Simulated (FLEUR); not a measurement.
Several settings converged on O₂ (C2/m, 2 atoms in the cell)

```xyz
2
Lattice="2.8657 -1.6707 0.0000 2.8657 1.6707 0.0000 -2.4065 0.0000 3.6653" Properties=species:S:1:pos:R:3 pbc="T T T"
O     -0.2285     0.0000     0.6202
O      3.5534     0.0000     3.0951
```

Base method: PBE, all-electron FLAPW (FLEUR), scalar-relativistic valence. The runs are not spin-polarised, though O₂ molecules have a triplet ground state, so the energies and forces belong to a non-magnetic state.

Base settings: Kmax = 4 1/bohr; GmaxXC = 20 1/bohr; xcFunctional = pbe; jspins = 1; l_soc = F; mode = hist; fermiSmearingEnergy = 0.0001 Htr; mesh (inpgen div1-3) = 3 3 3; inpgen gamma flag = false; Gmax = 20 1/bohr.

**The basis cutoff**

Moved along: Gmax, GmaxXC.

The second cell is the first with its lattice scaled by 0.98.

The mesh stays at the base's, so the ladder's end is converged at best in this setting alone.

Only quantities that move along the ladder and can be compared are tabulated.

```csv
Kmax,free energy less the last step's (meV/atom),energy of the compressed cell less the first (meV/atom),largest difference of a force vector from the last step's (eV/Å)
3.1 1/bohr,13401.68,210.51,1.091
3.35 1/bohr,9452.76,0.42,2.855
4 1/bohr,3218.61,-92.08,0.513
4.2 1/bohr,2163.06,-47.53,0.135
4.38 1/bohr,1488.87,-39.59,0.289
4.65 1/bohr,802.51,-80.45,0.322
4.9 1/bohr,358.60,-38.73,0.139
5.29 1/bohr,0.00,-43.04,0.000
```

Coarsest Kmax that holds the forces within 0.02 eV/Å: not settled: the last two steps still differ by 0.14 eV/Å, over half the tolerance, so the ladder does not show it.

Coarsest Kmax that holds the energy of the compressed cell less the first within 2 meV/atom: not settled: the last two steps still differ by 4.3 meV/atom, over half the tolerance, so the ladder does not show it.

Coarsest Kmax that holds the free energy within 5 meV/atom: not settled: the last two steps still differ by 360 meV/atom, over half the tolerance, so the ladder does not show it.

**The density cutoff**

Moved along: GmaxXC.

The second cell is the first with its lattice scaled by 0.98.

The mesh stays at the base's, so the ladder's end is converged at best in this setting alone.

Only quantities that move along the ladder and can be compared are tabulated.

| Gmax | free energy less the last step's (meV/atom) | energy of the compressed cell less the first (meV/atom) |
|---|---|---|
| 8 1/bohr | -63.94 | -98.00 |
| 8.9 1/bohr | -117.15 | -91.47 |
| 9.8 1/bohr | -33.48 | -90.85 |
| 11.3 1/bohr | 21.64 | -92.34 |
| 12.6 1/bohr | 4.50 | -92.18 |
| 13.9 1/bohr | -4.49 | -92.16 |
| 16 1/bohr | 0.40 | -92.06 |
| 20 1/bohr | 0.00 | -92.08 |

Coarsest Gmax that holds the energy of the compressed cell less the first within 2 meV/atom of the last step, with all finer ones: 8.9 1/bohr; the step before is off by 5.9 meV/atom.

Coarsest Gmax that holds the free energy within 1 meV/atom of the last step, with all finer ones: 16 1/bohr; the step before is off by 4.5 meV/atom.

The energy difference between the two cells stays within 1 meV/atom of the last step's from 11.3 1/bohr on, the total only from 16 1/bohr on: much of the error is common to both cells and cancels.

**The setting Gmax**

Moved along: GmaxXC.

The mesh stays at the base's, so the ladder's end is converged at best in this setting alone.

Only quantities that move along the ladder and can be compared are tabulated.

| Gmax | free energy less the last step's (meV/atom) |
|---|---|
| 8.8 1/bohr | -119.84 |
| 10 1/bohr | -27.75 |
| 12 1/bohr | 18.33 |
| 14 1/bohr | -4.78 |
| 18 1/bohr | 0.94 |
| 20 1/bohr | 0.00 |

Coarsest Gmax among these steps that holds the free energy within 2 meV/atom of the last step, with all finer ones: 18 1/bohr; the step before, 14 1/bohr, is off by 4.8 meV/atom. The density cutoff's ladder above has a step between them, 16 1/bohr, which already holds it.

On the base run: the starting cell comes from a database of computed structures (which also holds hypothetical and non-ambient phases and stackings), without a prior relaxation at this level. Its lattice was rescaled by up to half a per cent. One atom was moved a little off its site on purpose. Values depend on the basis (sphere radii, cutoffs, local orbitals), which need not be converged. In the base run, forces exceed 1 eV/Å.

Left out of this page: 6 runs of the series failed or unconverged; 1 run of the series unsound by tests on forces, stress, charge or solver warnings.
